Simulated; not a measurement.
Substrate model: Si(100) 2x1 dimer surface, one row of 4 dimers, 5 layers, bottom layer H-capped and fixed, every top atom capped by H; cell 7.7 x 15.3 Å; two neighbouring H replaced by OH; about 5 Å thick over the host's atoms, 24 atoms held; the lower dihydride is canted and the layers over it are shifted sideways by a few tenths of an Å, alike in all states. Method: PBE-D3(BJ) (plane waves to 420 eV, PAW). Sampling: 2x1x1 k points. The slab states were run without spin polarisation. A thicker slab, a larger cell or a denser mesh can move such energies by a tenth of an eV or more. Energies are static: no zero-point or thermal part. Each state was relaxed from one prepared geometry.

One H2O a cell is brought to the surface left by an earlier step (GeH4 exchanges a ligand with a surface O-H group and H2 forms), after H2 has left. Relaxed result near the molecule:

| atom | x (Å) | y (Å) | z (Å) |
|---|---|---|---|
| H(30) | 8.817 | 4.449 | 9.006 |
| H(31) | 4.604 | 4.453 | 9.002 |
| Si(34) | 4.063 | 8.309 | 7.590 |
| H(60) | 1.147 | 12.142 | 9.015 |
| H(61) | 4.632 | 12.155 | 8.994 |
| O(62) | 4.616 | 8.206 | 9.176 |
| O(64) | 8.893 | 8.243 | 9.228 |
| H(65) | 8.144 | 7.616 | 9.420 |
| Ge(a0) | 4.015 | 9.201 | 10.589 |
| H(a2) | 3.369 | 8.209 | 11.562 |
| H(a3) | 3.043 | 10.249 | 10.035 |
| H(a4) | 5.292 | 9.835 | 11.166 |
| O(b0) | 6.778 | 6.635 | 9.397 |
| H(b1) | 6.578 | 5.733 | 9.686 |
| H(b2) | 5.923 | 7.139 | 9.387 |

Problem. What is the adsorption energy against the free H2O and the slab before, and how much of it is dispersion?

Solution. -0.70 eV (negative: bound); the D3 term gives -0.20 eV of it. The water bridges two dimer rows: the O-H group that it binds, O(64)-H(65), is the periodic image in the next row, so this binding depends on the narrow cell's repeat. Its closest contacts, periodic images included: O(b0)...H(65) 1.68 Å, H(b2)...O(62) 1.70 Å, H(b2)...H(65) 2.27 Å.
